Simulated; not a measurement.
```yaml
crystal:
  lattice:
    - [6.35655, 0.00000, 0.00000]
    - [0.00000, 5.79656, 0.00000]
    - [0.00000, 0.00000, 27.14056]
  atoms:
    - { symbol: Ga, position: [0.01305, 0.96595, 0.99430] }
    - { symbol: P, position: [0.00500, 0.35935, 0.00069] }
    - { symbol: Ga, position: [0.65362, 0.46595, 0.99430] }
    - { symbol: P, position: [0.66166, 0.85935, 0.00069] }
    - { symbol: Ga, position: [0.50598, 0.96346, 0.07514] }
    - { symbol: P, position: [0.51006, 0.35762, 0.07241] }
    - { symbol: Ga, position: [0.16069, 0.46346, 0.07514] }
    - { symbol: P, position: [0.15661, 0.85762, 0.07241] }
    - { symbol: Ga, position: [0.00224, 0.96416, 0.14821] }
    - { symbol: P, position: [0.01329, 0.35784, 0.15048] }
    - { symbol: Ga, position: [0.66442, 0.46416, 0.14821] }
    - { symbol: P, position: [0.65337, 0.85784, 0.15048] }
    - { symbol: Ga, position: [0.49851, 0.96577, 0.22504] }
    - { symbol: P, position: [0.51652, 0.35918, 0.22504] }
    - { symbol: Ga, position: [0.16815, 0.46577, 0.22504] }
    - { symbol: P, position: [0.15014, 0.85918, 0.22504] }
    - { symbol: Ga, position: [0.00224, 0.96416, 0.30187] }
    - { symbol: P, position: [0.01329, 0.35784, 0.29961] }
    - { symbol: Ga, position: [0.66442, 0.46416, 0.30187] }
    - { symbol: P, position: [0.65337, 0.85784, 0.29961] }
    - { symbol: Ga, position: [0.50598, 0.96346, 0.37495] }
    - { symbol: P, position: [0.51006, 0.35762, 0.37768] }
    - { symbol: Ga, position: [0.16069, 0.46346, 0.37495] }
    - { symbol: P, position: [0.15661, 0.85762, 0.37768] }
    - { symbol: Ga, position: [0.01305, 0.96595, 0.45578] }
    - { symbol: P, position: [0.00500, 0.35935, 0.44940] }
    - { symbol: Ga, position: [0.65362, 0.46595, 0.45578] }
    - { symbol: P, position: [0.66166, 0.85935, 0.44940] }
    - { symbol: Cd, position: [0.48301, 0.01560, 0.52348] }
    - { symbol: O, position: [0.52458, 0.40088, 0.51834] }
    - { symbol: Cd, position: [0.18366, 0.51560, 0.52348] }
    - { symbol: O, position: [0.14208, 0.90088, 0.51834] }
    - { symbol: Cd, position: [0.98622, 0.02442, 0.58943] }
    - { symbol: O, position: [0.01306, 0.40826, 0.59036] }
    - { symbol: Cd, position: [0.68045, 0.52442, 0.58943] }
    - { symbol: O, position: [0.65360, 0.90826, 0.59036] }
    - { symbol: Cd, position: [0.49261, 0.02527, 0.65852] }
    - { symbol: O, position: [0.50789, 0.41105, 0.65607] }
    - { symbol: Cd, position: [0.17406, 0.52527, 0.65852] }
    - { symbol: O, position: [0.15877, 0.91105, 0.65607] }
    - { symbol: Cd, position: [0.99621, 0.02281, 0.72504] }
    - { symbol: O, position: [0.00397, 0.40851, 0.72504] }
    - { symbol: Cd, position: [0.67046, 0.52281, 0.72504] }
    - { symbol: O, position: [0.66270, 0.90851, 0.72504] }
    - { symbol: Cd, position: [0.49261, 0.02527, 0.79156] }
    - { symbol: O, position: [0.50789, 0.41105, 0.79402] }
    - { symbol: Cd, position: [0.17406, 0.52527, 0.79156] }
    - { symbol: O, position: [0.15877, 0.91105, 0.79402] }
    - { symbol: Cd, position: [0.98622, 0.02442, 0.86066] }
    - { symbol: O, position: [0.01306, 0.40826, 0.85973] }
    - { symbol: Cd, position: [0.68045, 0.52442, 0.86066] }
    - { symbol: O, position: [0.65360, 0.90826, 0.85973] }
    - { symbol: Cd, position: [0.48301, 0.01560, 0.92660] }
    - { symbol: O, position: [0.52458, 0.40088, 0.93175] }
    - { symbol: Cd, position: [0.18366, 0.51560, 0.92660] }
    - { symbol: O, position: [0.14208, 0.90088, 0.93175] }
```

Methods: PBE (plane waves to 420 eV, PAW); HSE06 (plane waves to 420 eV, PAW). Geometries and values that name no level are of the first. Scalar-relativistic, without spin–orbit coupling; PBE gaps are too small against experiment. Its k-point mesh 5×5×1, Fermi–Dirac width 0.01 eV. HSE06 ran on meshes of its own (3×3×1); its edges and gaps are taken over the mesh and over extra points off it, mostly where PBE has its edges.

Problem. This cell holds two materials in layers. Name them, and give its gap.

Solution. A (11-20) superlattice of 7 layers of GaP and 7 of CdO (both in the wurtzite type), in-plane lattice that of CdO; the cell holds Ga14P14Cd14O14 (GaP and CdO held in this type, which need not be the stable form).
* **strain of bulk GaP held on this lattice, in plane and along the normal**: -5.44 and -9.37 %, then +6.06 %
* **PBE gap of the superlattice over the mesh and listed points off it**: closed, bands overlapping by 0.2 eV, a closing that PBE's small gaps can cause
* **band offsets**: not given, since the middle of a layer isn't like its bulk (the averaged potential bends, or planes rumple or pair)
* **HSE06 gap of the superlattice over the mesh and listed points off it**: under 0.05 eV
